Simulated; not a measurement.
Ag2S under a change: pressure −1 GPa

The reference is Ag2S in the anti-fluorite structure (space group Fm-3m, No. 225; a = 6.191 Å; a model cell, its experimental status unchecked).

One thing is altered: hydrostatic tension (pressure −1 GPa).

Calculations: unnamed code, r2SCAN, PAW, cutoff 500 eV, spin-orbit coupling left out. Settings: 9×9×9 k-points, 0.05 eV Fermi–Dirac smearing.

The volume per atom increases by 0.288 Å³, from 19.78 Å³ to 20.06 Å³ and the density falls by 0.10 g/cm³, from 6.94 g/cm³ to 6.84 g/cm³. The lattice parameter a increases by 3.0 pm (619.1 pm → 622.1 pm) and the shortest interatomic distance rises by 1.3 pm to 269.4 pm. The enthalpy H = E + PV relative to the base's energy amounts to -0.12 eV/atom and the band gap is still zero.

Final structure:

```xyz
3
Lattice="0.0000 3.1106 3.1106 3.1106 0.0000 3.1106 3.1106 3.1106 0.0000" Properties=species:S:1:pos:R:3 pbc="T T T"
S      0.0000     0.0000     0.0000
Ag     1.5553     1.5553     1.5553
Ag     4.6659     4.6659     4.6659
```

Load acts through the strain it causes; cell and atoms are relaxed under it. Stability against distortions was not tested. All final runs are without spin polarisation. This is not the structure that Ag2S has at room temperature and ambient pressure. The zero or small gap of Ag2S can change with the level of theory.
